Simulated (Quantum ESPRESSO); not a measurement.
# Input and output of a self-consistent single point for AlN (P6_3mc, 4 atoms in the cell) (Quantum ESPRESSO)

Method of the run: PBE, SSSP 1.1.2 efficiency (PBE) pseudopotentials (plane waves; Quantum ESPRESSO).

This input was run:

```fortran
&CONTROL
 calculation = 'scf',
 prefix = 'scf',
 outdir = './work',
 pseudo_dir = './',
 verbosity = 'high',
 tprnfor = .true.,
 tstress = .true.,
/
&SYSTEM
 ibrav = 4,
 celldm(1) = 5.8453698718,
 celldm(3) = 1.603585099029,
 nat = 4,
 ntyp = 2,
 ecutwfc = 45,
 ecutrho = 360,
 occupations = 'smearing',
 smearing = 'fermi-dirac',
 degauss = 0.00147,
/
&ELECTRONS
 conv_thr = 1.0d-9,
 mixing_beta = 0.3,
/
ATOMIC_SPECIES
Al    26.9815  Al.pbe-n-kjpaw_psl.1.0.0.UPF
N     14.0070  N.pbe-n-radius_5.UPF
ATOMIC_POSITIONS {angstrom}
Al    1.5466182627    0.8929404703    2.4766122097
Al    0.0000000000    1.7858809406    4.9567462097
N     1.5466182627    0.8929404703    4.3685576303
N     0.0000000000    1.7858809406    1.8884236303
K_POINTS {automatic}
6 6 4  0 0 0
```

Log, with long lists cut:

```
     file Al.pbe-n-kjpaw_psl.1.0.0.UPF: wavefunction(s)  3S 3P renormalized
     G-vector sticks info
     --------------------
     sticks:   dense  smooth     PW     G-vecs:    dense   smooth      PW
     Sum         847     421    127                32115    11345    1961

     bravais-lattice index     =            4
     lattice parameter (alat)  =       5.8454  a.u.
     unit-cell volume          =     277.3695 (a.u.)^3
     number of atoms/cell      =            4
     number of atomic types    =            2
     number of electrons       =        16.00
     number of Kohn-Sham states=           12
     kinetic-energy cutoff     =      45.0000  Ry
     charge density cutoff     =     360.0000  Ry
     scf convergence threshold =      1.0E-09
     mixing beta               =       0.3000
     number of iterations used =            8  plain     mixing
     Exchange-correlation= PBE
                           (   1   4   3   4   0   0   0)

     crystal axes: (cart. coord. in units of alat)
               a(1) = (   1.000000   0.000000   0.000000 )
               a(2) = (  -0.500000   0.866025   0.000000 )
               a(3) = (   0.000000   0.000000   1.603585 )

     reciprocal axes: (cart. coord. in units 2 pi/alat)
               b(1) = (  1.000000  0.577350 -0.000000 )
               b(2) = (  0.000000  1.154701  0.000000 )
               b(3) = (  0.000000 -0.000000  0.623603 )

     ./Al.pbe-n-kjpaw_psl.1.0.0.UPF
     Pseudo is Projector augmented-wave + core cor, Zval =  3.0
     Shape of augmentation charge: PSQ
     Using radial grid of 1135 points,  6 beta functions with:
     Q(r) pseudized with 0 coefficients

     ./N.pbe-n-radius_5.UPF
     Pseudo is Ultrasoft + core correction, Zval =  5.0
     Using radial grid of 1085 points,  4 beta functions with:
     Q(r) pseudized with 0 coefficients

     atomic species   valence    mass     pseudopotential
     Al                3.00    26.98150     Al( 1.00)
     N                 5.00    14.00700     N ( 1.00)

     12 Sym. Ops. (no inversion) found ( 6 have fractional translation)

     point group C_6v (6mm)
     there are  6 classes
   Cartesian axes

     site n.     atom                  positions (alat units)
         1        Al     tau(   1) = (   0.5000000   0.2886751   0.8006540  )
         2        Al     tau(   2) = (   0.0000000   0.5773503   1.6024466  )
         3        N      tau(   3) = (   0.5000000   0.2886751   1.4122934  )
         4        N      tau(   4) = (   0.0000000   0.5773503   0.6105009  )

   Crystallographic axes

     site n.     atom                  positions (cryst. coord.)
         1        Al     tau(   1) = (  0.6666667  0.3333333  0.4992900  )
         2        Al     tau(   2) = (  0.3333333  0.6666667  0.9992900  )
         3        N      tau(   3) = (  0.6666667  0.3333333  0.8807100  )
         4        N      tau(   4) = (  0.3333333  0.6666667  0.3807100  )

     number of k points=    21  Fermi-Dirac smearing, width (Ry)=  0.0015
                       cart. coord. in units 2pi/alat
        k(    1) = (   0.0000000   0.0000000   0.0000000), wk =   0.0138889
        k(    2) = (   0.0000000   0.0000000   0.1559007), wk =   0.0277778
        k(    3) = (   0.0000000   0.0000000  -0.3118014), wk =   0.0138889
   [... 18 lines left out ...]

     Dense  grid:    32115 G-vectors     FFT dimensions: (  36,  36,  60)

     Smooth grid:    11345 G-vectors     FFT dimensions: (  25,  25,  48)

     Initial potential from superposition of free atoms

     starting charge      15.9954, renormalised to      16.0000

     Self-consistent Calculation

     iteration #  1     ecut=    45.00 Ry     beta= 0.30
     Davidson diagonalization with overlap

---- Real-time Memory Report at c_bands before calling an iterative solver
           148 MiB given to the printing process from OS
            30 MiB allocation reported by mallinfo(arena+hblkhd)
------------------
     ethr =  1.00E-02,  avg # of iterations =  4.2

     total energy              =    -119.65366509 Ry
     estimated scf accuracy    <       1.20458930 Ry

     iteration #  2     ecut=    45.00 Ry     beta= 0.30
     Davidson diagonalization with overlap

---- Real-time Memory Report at c_bands before calling an iterative solver
           175 MiB given to the printing process from OS
            58 MiB allocation reported by mallinfo(arena+hblkhd)
------------------
     ethr =  7.53E-03,  avg # of iterations =  1.4

     total energy              =    -119.75576007 Ry
     estimated scf accuracy    <       0.10531895 Ry

     iteration #  3     ecut=    45.00 Ry     beta= 0.30
     Davidson diagonalization with overlap

---- Real-time Memory Report at c_bands before calling an iterative solver
           176 MiB given to the printing process from OS
            58 MiB allocation reported by mallinfo(arena+hblkhd)
------------------
     ethr =  6.58E-04,  avg # of iterations =  3.6

     total energy              =    -119.78874100 Ry
     estimated scf accuracy    <       0.01568298 Ry

   [... 14 blocks of this kind left out ...]

     iteration # 18     ecut=    45.00 Ry     beta= 0.30
     Davidson diagonalization with overlap

---- Real-time Memory Report at c_bands before calling an iterative solver
           179 MiB given to the printing process from OS
            60 MiB allocation reported by mallinfo(arena+hblkhd)
------------------
     ethr =  1.86E-11,  avg # of iterations =  1.4

     total energy              =    -119.79091424 Ry
     estimated scf accuracy    <          4.5E-09 Ry

     iteration # 19     ecut=    45.00 Ry     beta= 0.30
     Davidson diagonalization with overlap

---- Real-time Memory Report at c_bands before calling an iterative solver
           179 MiB given to the printing process from OS
            60 MiB allocation reported by mallinfo(arena+hblkhd)
------------------
     ethr =  1.86E-11,  avg # of iterations =  1.5

     End of self-consistent calculation

          k = 0.0000 0.0000 0.0000 (  1413 PWs)   bands (ev):

    -7.9988  -5.8076   1.2129   6.4225   6.4225   7.0725   7.0725   7.2784
    11.6426  14.1083  18.0233  18.5750

     occupation numbers
     1.0000   1.0000   1.0000   1.0000   1.0000   1.0000   1.0000   1.0000
     0.0000   0.0000   0.0000   0.0000

          k = 0.0000 0.0000 0.1559 (  1430 PWs)   bands (ev):

    -7.7580  -6.2517   2.0265   6.0695   6.5129   6.5129   6.9725   6.9725
    12.5976  14.2262  17.6875  18.5416

     occupation numbers
     1.0000   1.0000   1.0000   1.0000   1.0000   1.0000   1.0000   1.0000
     0.0000   0.0000   0.0000   0.0000

   [... 19 blocks of this kind left out ...]

     the Fermi energy is     8.6598 ev

!    total energy              =    -119.79091424 Ry
     estimated scf accuracy    <          7.7E-10 Ry
     smearing contrib. (-TS)   =       0.00000000 Ry
     internal energy E=F+TS    =    -119.79091424 Ry

     The total energy is F=E-TS. E is the sum of the following terms:
     one-electron contribution =      -1.44224942 Ry
     hartree contribution      =      11.34209200 Ry
     xc contribution           =     -16.57849294 Ry
     ewald contribution        =     -43.73324535 Ry
     one-center paw contrib.   =     -69.37901852 Ry
      -> PAW hartree energy AE =       5.07678104 Ry
      -> PAW hartree energy PS =      -5.06729387 Ry
      -> PAW xc energy AE      =     -74.17569913 Ry
      -> PAW xc energy PS      =       4.78719343 Ry
      -> total E_H with PAW    =      11.35157917 Ry
      -> total E_XC with PAW   =     -85.96699863 Ry

     convergence has been achieved in  19 iterations

     Forces acting on atoms (cartesian axes, Ry/au):

     atom    1 type  1   force =     0.00000000    0.00000000   -0.00066344
     atom    2 type  1   force =     0.00000000   -0.00000000   -0.00066344
     atom    3 type  2   force =    -0.00000000   -0.00000000    0.00066344
     atom    4 type  2   force =    -0.00000000    0.00000000    0.00066344

     Total force =     0.001327     Total SCF correction =     0.000001

          total   stress  (Ry/bohr**3)                   (kbar)     P=       76.64
   0.00053452  -0.00000000   0.00000000           78.63       -0.00        0.00
  -0.00000000   0.00053452  -0.00000000           -0.00       78.63       -0.00
   0.00000000  -0.00000000   0.00049384            0.00       -0.00       72.65

   JOB DONE.
```

The run converged in 19 iterations.

The starting cell comes from a database of computed structures (which also holds hypothetical and non-ambient phases and stackings), without a prior relaxation at this level. Its lattice was rescaled by a random factor within 2.5 % of one. With a pressure of about 8 GPa the cell is away from its equilibrium volume at this level.

Cost on one core of a shared machine: roughly 60 s.
